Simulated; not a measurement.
Reference: YAl2 (Fd-3m), PBEsol, DFPT electron-phonon coupling, linearised Boltzmann equation (plane waves, PAW, scalar-relativistic); geometry: relaxed with this functional, without spin-orbit coupling.

Space group Fd-3m, origin choice 1 (No. 227); a = b = c = 7.807 Å, α = β = γ = 90.00°

```tsv
atom	site	symmetry	x	y	z
Y	8a	-43m	0.0000	0.0000	0.0000
Al	16d	.-3m	0.6250	0.6250	0.6250
```
(The calculation used a cell of 6 atoms; values per cell refer to that cell.)

| Item | Value |
|---|---|
| resistivity at 300 K | 34 μΩ·cm |

Problem. Swap Y for Lu, keeping the structure type. How do these values move?

Solution. LuAl$_{2}$ (Fd-3m): volume per atom 19.8 to 18.8 Å³; resistivity at 300 K falls (34 μΩ·cm to 24 μΩ·cm).

Problem. Replace Al by Ni on the same sites and relax. What happens?

Solution. YNi$_{2}$ (Fd-3m): volume per atom 19.8 to 14.7 Å³; resistivity at 300 K falls (34 μΩ·cm to 23 μΩ·cm).

Problem. Swap Y for Sr, keeping the structure type. How do these values move?

Solution. SrAl₂ (Fd-3m): volume per atom 19.8 to 22.9 Å³; resistivity at 300 K falls (34 μΩ·cm to 18.0 μΩ·cm).

Moves up to 11 % count as about the same. Metals; harmonic phonons alone scatter; means over directions. Halving the electron mesh moves these values by up to 8 %; q meshes are mostly untested. Some of the runs warned that the eigensolver left states short of its tolerance. Spin-orbit coupling is left out.

Formula and space group known from diffraction (Crystallography Open Database), not checked to be the room-temperature form: YNi2 (Fd-3m). Computed structure with no diffraction record at hand here (it may be known, metastable or hypothetical): LuAl2 (Fd-3m), SrAl2 (Fd-3m). Treated as nonmagnetic (a ferromagnetic start lost its moment, other orders weren't tried): YNi2 (Fd-3m). The missing spin-orbit coupling matters most for LuAl2 (Fd-3m).
